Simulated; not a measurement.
Base system: Li$_{2}$O in the anti-fluorite structure (space group Fm-3m, No. 225; a = 4.573 Å). Axes: x, y, z lie along the cube axes.

Computed with an electronic-structure code, r2SCAN, PAW, cutoff 500 eV, without spin-orbit coupling.

Small strains at fixed cell, atoms relaxed; stresses less that of the base, compression positive, in the order xx, yy, zz, yz, xz, xy:

| strain tensor components (%) | stress (GPa) |
|---|---|
| 0.00, 0.00, 0.00, 0.00, -0.65, 0.00 | 0.02, 0.01, 0.02, 0.00, 0.83, 0.00 |
| 0.46, 0.00, 0.00, 0.00, 0.00, 0.00 | -1.00, -0.09, -0.09, 0.00, 0.00, 0.00 |
| 0.00, 0.00, 0.74, 0.00, 0.00, 0.00 | -0.15, -0.15, -1.60, 0.00, 0.00, 0.00 |
| 0.02, -1.47, 0.56, -0.79, -0.83, 0.75 | 0.26, 3.19, -0.83, 1.01, 1.05, -0.98 |

**Question.** Extract the cubic elastic constants and what follows from them, and test mechanical stability.

**Answer.** With σ_ii = C11 ε_ii + C12 (tr ε − ε_ii) and σ_ij = 2 C44 ε_ij (tension positive), least squares gives C11 ≈ 224 GPa, C12 ≈ 26 GPa and C44 ≈ 64 GPa (finite strains leave residuals up to 0.1 GPa; the large general strain weighs most in this fit, and the small uniaxial strains alone give a slightly lower C11 and a clearly lower C12, so C12 and the bulk modulus B are rough). Then B = (C11 + 2 C12)/3 ≈ 92 GPa, C′ = (C11 − C12)/2 ≈ 99 GPa and the Zener ratio C44/C′ ≈ 0.6. The Born criteria for a cubic crystal are met. Phonon stability is a separate test, not made here.
